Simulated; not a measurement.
Consider AgI in the rock salt structure (space group Fm-3m, No. 225; a = 6.031 Å; a model cell, its experimental status unchecked).

It is then changed as follows: a negative pressure, −2 GPa.

Levels (PAW): PBE-D3(BJ) (420 eV, no spin-orbit coupling); PBE+SOC (420 eV, spin-orbit coupling included).

The geometry is relaxed with PBE-D3(BJ).

- PBE-D3(BJ) band gap: 0.70 eV
- PBE-D3(BJ) width of the top valence band: 2.38 eV
- PBE-D3(BJ) gap character: indirect, L → X

How does going to PBE+SOC change the band gap, width of the top valence band and gap character?

The band gap shrinks by 0.25 eV to 0.45 eV; the width of the top valence band decreases by 0.05 eV to 2.33 eV; the gap character stays indirect, L → X.

Single points use the geometry relaxed with PBE-D3(BJ). Differences between runs with and without spin-orbit coupling are approximate. With I present, leaving out spin-orbit coupling can change the band edges. Load acts through the strain it causes; cell and atoms are relaxed under it. No phonon test of stability was made. The base started in Pnma and relaxed to Fm-3m at this level. This is not the structure that AgI has at room temperature and ambient pressure.
